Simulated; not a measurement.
Consider TlInTe2 (space group I4/mcm, No. 140; a = 8.403 Å, c = 7.133 Å).

Levels (PAW): PBEsol (420 eV, without spin-orbit coupling); r2SCAN (500 eV, no spin-orbit coupling); HSE06 (420 eV, without spin-orbit coupling).

At the geometry relaxed with PBEsol, these levels gave the following band gaps, in shuffled order: (a) 0.27 eV, (b) 0.81 eV, (c) 0.61 eV.

Task: Match each gap to its level.

Result: (a) PBEsol; (b) HSE06; (c) r2SCAN.

Single points use the geometry relaxed with PBEsol. The hybrid gap comes from the SCF mesh plus the semilocal run's edge points and a few special points and is an upper bound. With Te and Tl present, leaving out spin-orbit coupling can change the band edges. Stability against distortions was not tested. A zero or small gap of TlInTe2 can be the functional's error rather than a property of the material.
